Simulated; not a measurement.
```
CELL_PARAMETERS angstrom
      4.04842     0.00000     0.00000
     -2.02421     3.50603     0.00000
      0.00000     0.00000    26.48514
ATOMIC_POSITIONS crystal
  Al 0.00000 0.00000 0.00019
  As 0.00000 0.00000 0.09410
  Al 0.66667 0.33333 0.12528
  As 0.66667 0.33333 0.21892
  Al 0.33333 0.66667 0.25015
  As 0.33333 0.66667 0.34381
  Al 0.00000 0.00000 0.37506
  As 0.00000 0.00000 0.46872
  Al 0.66667 0.33333 0.49996
  As 0.66667 0.33333 0.59362
  Al 0.33333 0.66667 0.62487
  As 0.33333 0.66667 0.71853
  Al 0.00000 0.00000 0.74976
  As 0.00000 0.00000 0.84340
  Al 0.66667 0.33333 0.87486
  As 0.66667 0.33333 0.96877
```

Level of theory: PBE (plane waves to 420 eV, PAW). Scalar-relativistic, without spin–orbit coupling; PBE gaps are too small against experiment. Its k-point mesh 9×9×2, Fermi–Dirac width 0.01 eV.

Q: Which polytype is this, and how does it compare with the cubic form?

A: AlAs 8H (hcccccch), stacking ACBACBAC, hexagonality 25 %, space group P3m1 (a stacking that need not occur in nature); +1.3 meV/atom against 3C, layer spacing over a = 0.8178 (ideal 0.8165).
